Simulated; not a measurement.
**Response to strain in CrCuO2**

The reference is CrCuO2 (space group R-3m, No. 166; a = 3.013 Å, c = 17.112 Å (hexagonal axes); ferromagnetic). Axes: x lies along a and z along c of the hexagonal cell.

Strains are applied to the cell and any free atomic positions relax; under biaxial strain the out-of-plane vector relaxes too.

All numbers come from plane-wave PAW DFT at the PBE level (unnamed code 420 eV), no spin-orbit coupling.

Candidates:
(a) strain tensor (xx, yy, zz, yz, xz, xy) = (−0.58, +3.30, −1.03, −0.48, +1.37, −1.24) %
(b) isotropic strain +5.17 %
(c) biaxial strain −2.79 %, plane normal [001], relaxed out of plane

Notes on the quantities. energy relative to the base: free energy F.

Question: Order them by energy relative to the base, highest first.

Answer: (b) isotropic strain +5.17 % (+119 meV/atom), (c) biaxial strain −2.79 %, plane normal [001], relaxed out of plane (+14 meV/atom), (a) strain tensor (xx, yy, zz, yz, xz, xy) = (−0.58, +3.30, −1.03, −0.48, +1.37, −1.24) % (+9.7 meV/atom)

Whether these cells are dynamically stable was not tested. No Hubbard U is applied and the magnetic state is the run's own (CrCuO2 ferromagnetic); other magnetic orders, which need larger cells, were not tried and can change the gap.
